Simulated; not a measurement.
Data:

End structure of Mo on a Ni site (middle of the slab) in a 3x3 cell of the 1x1 (111) surface of fcc Ni, ferromagnetic:

```xyz
36
Lattice="7.4657 0.0000 0.0000 -3.7329 6.4655 0.0000 0.0000 0.0000 25.5000" Properties=species:S:1:pos:R:3 pbc="T T T"
Ni     0.0000     1.4368     9.7295
Ni    -1.2443     3.5919     9.7295
Ni    -2.4886     5.7471     9.7295
Ni     2.4886     1.4368     9.7295
Ni     1.2443     3.5919     9.7295
Ni     0.0000     5.7471     9.7295
Ni     4.9771     1.4368     9.7295
Ni     3.7329     3.5919     9.7295
Ni     2.4886     5.7471     9.7295
Mo     1.2443     0.7184    11.7338
Ni    -0.0014     2.8820    11.7594
Ni    -1.2376     5.0233    11.7594
Ni     3.7409     0.7154    11.7594
Ni     2.4900     2.8820    11.7594
Ni     1.2443     5.0287    11.7553
Ni     6.2134     0.7154    11.7594
Ni     4.9771     2.8736    11.7437
Ni     3.7262     5.0233    11.7594
Ni    -0.0115    -0.0066    13.8090
Ni    -1.2473     2.1569    13.7926
Ni    -2.4886     4.3069    13.7926
Ni     2.5001    -0.0066    13.8090
Ni     1.2443     2.1685    13.8090
Ni     0.0040     4.3127    13.8075
Ni     4.9771    -0.0047    13.8075
Ni     3.7359     2.1569    13.7926
Ni     2.4845     4.3127    13.8075
Ni    -0.0020     1.4379    15.8094
Ni    -1.2439     3.5921    15.8009
Ni    -2.4886     5.7448    15.8094
Ni     2.4906     1.4379    15.8094
Ni     1.2443     3.5995    15.8337
Ni     0.0066     5.7433    15.8337
Ni     4.9771     1.4364    15.8009
Ni     3.7325     3.5921    15.8009
Ni     2.4820     5.7433    15.8337
```

Model: 36-atom slab, 6.0 Å thick at the start (thin: gaps and levels are the slab's own), 5x5x1 mesh, Fermi-Dirac 0.1 eV, dipole correction, 9 atoms held, the rest relaxed; start symmetry kept, larger cells not searched; spin-polarised, no spin-orbit, no U.

Problem. What change of the work function does PBE give?

Solution. 0.001 eV

Problem. Give the change of the step from the bottom to the top vacuum level, against the clean slab at the level PBE.

Solution. 0.032 eV

Problem. What is the computed formation energy against bcc Mo, fcc Ni, ferromagnetic (PBE)?

Solution. -0.15 eV

Problem. Predict the work function of the top face from PBE.

Solution. 5.08 eV
